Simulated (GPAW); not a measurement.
## Parameter sweep on Rb2CuBiI6 (Fm-3m, 10 atoms in the cell)

```yaml
crystal:
  lattice:
    - [0.00000, 5.94557, 5.94557]
    - [5.94557, 0.00000, 5.94557]
    - [5.94557, 5.94557, 0.00000]
  atoms:
    - { symbol: Rb, position: [0.75000, 0.75000, 0.75000] }
    - { symbol: Rb, position: [0.25000, 0.25000, 0.25000] }
    - { symbol: Cu, position: [0.50000, 0.50000, 0.50000] }
    - { symbol: Bi, position: [0.00000, 0.00000, 0.00000] }
    - { symbol: I, position: [0.73936, 0.26064, 0.26064] }
    - { symbol: I, position: [0.26064, 0.73936, 0.73936] }
    - { symbol: I, position: [0.26064, 0.73936, 0.26064] }
    - { symbol: I, position: [0.73936, 0.26064, 0.73936] }
    - { symbol: I, position: [0.26064, 0.26064, 0.73936] }
    - { symbol: I, position: [0.73936, 0.73936, 0.26064] }
```

Base run A: PBEsol, GPAW PAW datasets PBEsol (made by gpaw-setup) (GPAW), self-consistent single point.

Its settings: mode = pw; ecut = 850 eV; xc = PBEsol; kpts = 4 4 4; mesh shift (steps) = 0 0 0; occupations.name = fermi-dirac; occupations.width = 0.05 eV; nbands = -4; convergence.forces = 0.001 eV/Å; convergence.bands = -2; symmetry.symmorphic = false; symmetry.tolerance = 0.0005; maxiter = 120.

The starting cell comes from a database of computed structures (which also holds hypothetical and non-ambient phases and stackings), without a prior relaxation at this level. Spin-orbit coupling is off. Spin polarisation is off. All runs keep only four empty bands (47 bands for 86 electrons). At widths of 0.5 and 0.8 eV higher bands would also be partly filled, so the values of runs D and E are not converged with the number of bands.

ΔF is the free energy per atom less that of run A. 

```json
[
 {"run": "A", "occupations.width": "0.05 eV", "ΔF (meV/atom)": "0.00", "pressure (GPa)": "-1.21", "largest force (eV/Å)": "0.021", "TS (meV/atom)": "0.4"},
 {"run": "B", "occupations.width": "0.025 eV", "ΔF (meV/atom)": "0.09", "pressure (GPa)": "-1.22", "largest force (eV/Å)": "0.018", "TS (meV/atom)": "0.0"},
 {"run": "C", "occupations.width": "0.2 eV", "ΔF (meV/atom)": "-5.0", "pressure (GPa)": "-1.20", "largest force (eV/Å)": "0.039", "TS (meV/atom)": "14.7"},
 {"run": "D", "occupations.width": "0.5 eV", "ΔF (meV/atom)": "-81.2", "pressure (GPa)": "-0.66", "largest force (eV/Å)": "0.205", "TS (meV/atom)": "232.7"},
 {"run": "E", "occupations.width": "0.8 eV", "ΔF (meV/atom)": "-286.1", "pressure (GPa)": "0.33", "largest force (eV/Å)": "0.447", "TS (meV/atom)": "712.8"}
]
```

Run B against A: The free energy stays essentially unchanged (within 1 meV/atom), the pressure hardly changes (-1.21 to -1.22 GPa), the largest force hardly changes (0.021 to 0.018 eV/Å) and the gap on the mesh hardly changes (0.270 to 0.266 eV).

Run D against A: The free energy drops by 81.2 meV/atom, the pressure goes from -1.21 to -0.66 GPa and the largest force goes from 0.021 to 0.205 eV/Å.
